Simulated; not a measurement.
# Antifluorite Li2Se

Level of theory: PBE0+SOC (PAW).

Run with plane-wave cutoff 460 eV, 8×8×8 k mesh, Fermi–Dirac smearing 0.01 eV, PAW data made under PBE.

Cell: measured lattice: a = 6.002 Å, b = 6.002 Å, c = 6.002 Å, α = 90.00°, β = 90.00°, γ = 90.00°.

| Quantity | Result |
|---|---|
| band gap | 4.35 eV (on the SCF k mesh) (indirect) |
| smallest direct gap on the k points sampled | 4.87 eV |

Note: cell and atoms aren't relaxed at this level (pressure -0.6 GPa).

The computed numbers hold no vibrational or temperature effects.
